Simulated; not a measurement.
H on the 1x1 (110) surface of bcc W, one in a 2x2 cell: adsorption energies (eV for each) against ½ H2(g) (plane waves, PAW). Structures relaxed with PBE; the other functionals are single points on them, with slab and gas at the same level. No dispersion, zero-point or thermal terms. Rows are starts at which the adsorbate stayed.

Model: 17-atom slab, 6.6 Å thick at the start under the adsorbate (thin: gaps and levels are the slab's own), 6x6x1 mesh, Fermi-Dirac 0.1 eV, dipole correction, 8 atoms held, the rest relaxed; each run with such symmetry as its start has; no spin, no spin-orbit, no U, no dispersion correction.

```json
[
 {"site": "top W", "PBE": "-0.08", "RPBE": "?", "r2SCAN": "-0.12"},
 {"site": "hollow W-W-W", "PBE": "-0.80", "RPBE": "?", "r2SCAN": "-0.89"},
 {"site": "bridge W-W (span 2.8 Å)", "PBE": "-0.71", "RPBE": "?", "r2SCAN": "-0.77"},
 {"site": "bridge W-W (span 3.2 Å)", "PBE": "-0.58", "RPBE": "?", "r2SCAN": "-0.66"}
]
```

Fill in the missing entries.


- top W, RPBE: 0.00
- hollow W-W-W, RPBE: -0.67
- bridge W-W (span 2.8 Å), RPBE: -0.59
- bridge W-W (span 3.2 Å), RPBE: -0.45

RPBE moves the energies by 0.12 eV on average against PBE and puts 'hollow W-W-W' lowest, as PBE does. r2SCAN moves the energies by -0.07 eV on average against PBE and puts 'hollow W-W-W' lowest, as PBE does.

The program is a first-principles code.
